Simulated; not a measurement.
## Rb2Te (Fm-3m, No. 225, 3 atoms in the cell; start mp-441)

These are PBEsol (plane waves, PAW) values and carry that method's errors.

Run with plane-wave cutoff 500 eV, 8×8×8 k mesh, Fermi–Dirac smearing 0.05 eV, scalar-relativistic PAW data made under PBE.

Cell (relaxed at this level):

```xyz
3
Lattice="0.0000 4.2164 4.2164 4.2164 0.0000 4.2164 4.2164 4.2164 0.0000" Properties=species:S:1:pos:R:3 pbc="T T T"
Rb     2.1082     2.1082     2.1082
Rb     6.3246     6.3246     6.3246
Te     0.0000     0.0000     0.0000
```

For Rb2Te (Fm-3m, No. 225, 3 atoms in the cell; start mp-441), the band gap comes out as 1.90 eV (on the SCF k mesh).

Note: the relaxation could not lower the start's symmetry, so the cell can be a saddle point above a distorted one.

Spin–orbit coupling is not included; with these elements it can move the gap by several tenths of an eV or more.

The computed numbers hold no vibrational or temperature effects.

A start named mp-… is a Materials Project structure, which need not be a measured phase.
